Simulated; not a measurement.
Band offset of BeTe/CdS (110) on BeTe by the potential line-up, from a (110) superlattice of 7 layers of BeTe and 11 of CdS (both in the zinc blende type), in-plane lattice that of BeTe; the cell holds Be7Te7Cd11S11 (CdS held in this type, which need not be the stable form). Offsets are the edge of CdS less that of BeTe.

Methods: PBE (plane waves to 420 eV, PAW); HSE06 (plane waves to 420 eV, PAW). Geometries and values that name no level are of the first. No spin–orbit coupling; with elements this heavy it can move edges by tenths of an eV. Its k-point mesh 6×4×1, Fermi–Dirac width 0.01 eV. HSE06 ran on meshes of its own (5×4×5); its edges and gaps are taken over the mesh and over extra points off it, mostly where PBE has its edges.

| quantity (eV) | BeTe | CdS |
|---|---|---|
| valence edge over the bulk's mean potential (HSE06) | 0.481 | 0.755 |
| conduction edge over the same (HSE06) | 3.182 | 2.700 |

In the superlattice the mean electrostatic potential energy in CdS lies -1.253 eV against that in BeTe (PBE).

**Question.** Work out the offsets and the type of alignment.

**Answer.** Valence: 0.755 − (0.481) + (-1.253) = -0.979 eV. Conduction: 2.700 − (3.182) + (-1.253) = -1.735 eV. The junction is type II (staggered).
